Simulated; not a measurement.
**Thickness series in LiI**

Start from LiI in the rock salt structure (space group Fm-3m, No. 225; a = 5.9033 Å). Axes: x, y, z lie along the cube axes.

Free-standing slabs (2 atom(s) a layer) normal to the z axis with 15 Å of vacuum; in-plane cell held at bulk, atoms relaxed.

Computed with PBEsol/PAW, without spin-orbit coupling.

Notes on the quantities. excess energy per area of both faces: slab less bulk energy over the cell's area: twice a surface energy; layer's space group: with vacuum.

| change | band gap | excess energy per area of both faces | layer's space group | gap character |
|---|---|---|---|---|
| base | 4.31 eV | – | – | – |
| 1 layer | 3.98 eV | – | P4/mmm (No. 123) | indirect, X → Γ |
| 2 layers | 4.24 eV | 0.20 J/m² | P4/nmm (No. 129) | indirect, k = (0, 3/8, 0) in the run's primitive reciprocal basis → Γ |
| 3 layers | 4.26 eV | 0.26 J/m² | P4/mmm (No. 123) | indirect, Γ–X (67 % along) → Γ |
| 4 layers | 4.26 eV | [?] | P4/nmm (No. 129) | [?] |
| 5 layers | 4.26 eV | 0.24 J/m² | P4/mmm (No. 123) | indirect, k = (0, 1/4, 0) in the run's primitive reciprocal basis → Γ |
| 6 layers | 4.25 eV | 0.24 J/m² | P4/nmm (No. 129) | indirect, k = (0, 1/4, 0) in the run's primitive reciprocal basis → Γ |
| 7 layers | 4.25 eV | 0.24 J/m² | P4/mmm (No. 123) | indirect, k = (0, 1/4, 0) in the run's primitive reciprocal basis → Γ |

What belongs in the blanks?


- 4 layers, excess energy per area of both faces: 0.23 J/m²
- 4 layers, gap character: indirect, Γ–X (50 % along) → Γ

Slab and bulk use different k-meshes, which limits the precision of the excess energy. Spin-orbit coupling, missing from the scalar runs, can matter with I. Whether these cells are dynamically stable was not tested. Labels are those of the standard path for the cell's own space group. In these slabs, Γ–X (50 % along) and k = (0, 1/4, 0) name the same point up to symmetry. The valence band edge is located only to the spacing of the sampled k-points, so small shifts of it between thicknesses mean little.
